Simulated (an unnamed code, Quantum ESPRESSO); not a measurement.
An unnamed-code input for a self-consistent single point of HgPt₃ (Cmmm, 4 atoms in the cell) (DFT, LDA (PW92), plane waves, PAW files made with PBE):

Unnamed-code input:
```yaml
# HgPt3
crystal:
  lattice:
    - [2.923782, -3.985411, 0.000000]
    - [2.923782, 3.985411, 0.000000]
    - [0.000000, 0.000000, 2.915054]
  atoms:
    - { symbol: Hg, position: [0.000000, 0.000000, 0.000000] }
    - { symbol: Pt, position: [0.500000, 0.500000, 0.000000] }
    - { symbol: Pt, position: [0.000000, 0.500000, 0.500000] }
    - { symbol: Pt, position: [0.500000, 0.000000, 0.500000] }
kpoints:
  mp_grid:
    grid: [6, 6, 9]
hamiltonian:
  xc: lda
  pseudopotentials:
    paw: { folder: ./paw }
    kind: paw
scf:
  occupations:
    method: gaussian
    width: 0.2
output:
  forces: true
  eigenvalues: true
  stress: true
```

Q: Translate this input to Quantum ESPRESSO.

A: One input that does it (others would too):

```fortran
&control
   calculation = 'scf'
   prefix = 'hgpt3'
   outdir = './tmp/'
   pseudo_dir = './'
   tprnfor = .true.
   tstress = .true.
/
&system
   ibrav = 0
   celldm(1) = 9.3406778691
   nat = 4
   ntyp = 2
   ecutwfc = 40
   ecutrho = 320
   occupations = 'smearing'
   smearing = 'gaussian'
   degauss = 0.0147
/
&electrons
   conv_thr = 1e-10
   mixing_beta = 0.7
/
ATOMIC_SPECIES
Hg   200.5920  hg_lda_v1.uspp.F.UPF
Pt   195.0840  pt_lda_v1.4.uspp.F.UPF
CELL_PARAMETERS alat
   0.5915145887    -0.8062942957     0.0000000000
   0.5915145887     0.8062942957     0.0000000000
   0.0000000000     0.0000000000     0.5897488144
ATOMIC_POSITIONS crystal
Hg    0.0000000000    0.0000000000    0.0000000000
Pt    0.5000000000    0.5000000000    0.0000000000
Pt    0.0000000000    0.5000000000    0.5000000000
Pt    0.5000000000    0.0000000000    0.5000000000
K_POINTS automatic
6 6 9  0 0 0
```

Basis, cutoffs, solver keys and any potentials are the target program's own. This input uses DFT, LDA (PZ), plane waves, GBRV 1.5 ultrasoft (LDA) pseudopotentials. LDA parametrisations can differ slightly between programs. Both were run: pressure -16.18 GPa in the unnamed code and -16.79 in Quantum ESPRESSO. The unnamed code's pressure is the one without its finite-basis correction.

On the unnamed code: the starting cell comes from a database of computed structures (which also holds hypothetical and non-ambient phases and stackings), without a prior relaxation at this level. Its lattice was rescaled by a random factor within 2.5 % of one. For this run, on top of that: lattice scaled by 0.98. Spin polarisation is off. With a pressure of about -16 GPa the cell is away from its equilibrium volume at this level.

On Quantum ESPRESSO: the starting cell comes from a database of computed structures (which also holds hypothetical and non-ambient phases and stackings), without a prior relaxation at this level. Its lattice was rescaled by a random factor within 2.5 % of one. For this run, on top of that: lattice scaled by 0.98. Spin polarisation is off. With a pressure of about -17 GPa the cell is away from its equilibrium volume at this level.
